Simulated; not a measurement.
Data:

```yaml
crystal:
  lattice:
    - [3.07782, 0.00000, 0.00000]
    - [-1.53891, 2.66547, 0.00000]
    - [0.00000, 0.00000, 3.51455]
  atoms:
    - { symbol: Mg, position: [0.00000, 0.00000, 0.00000] }
    - { symbol: B, position: [0.66667, 0.33333, 0.50000] }
    - { symbol: B, position: [0.33333, 0.66667, 0.50000] }
```

Level of theory: PBE, DFPT electron-phonon coupling, linearised Boltzmann equation (plane waves, PAW, scalar-relativistic). Condition of this run: functional PBE, cell relaxed with it. How the cell was made: relaxed with this functional, without spin-orbit coupling.

### Question
Predict λ, the logarithmic mean phonon energy and the superconducting Tc for μ* = 0.10 referred to 65 meV.

### Answer
λ = 0.62, ħω_log = 60 meV, Tc 36 K from the anisotropic Eliashberg equations. μ* is a chosen number, and Tc is 40 K at 0.08 and 28 K at 0.16.

A metal at this level (no band gap). The phonons are harmonic. Spin-orbit coupling is left out. The self-energy correction of the phonons between q points moved λ by 5 %. The squared frequency of the phonon mode least converged on the k mesh is uncertain by 17 %. Halving the electron mesh (32x32x24) moves the coupling by up to 2 %, Tc by up to 1 %. Smearing 0.20 eV; phonons on a 5x5x4 q mesh, which this run doesn't test.
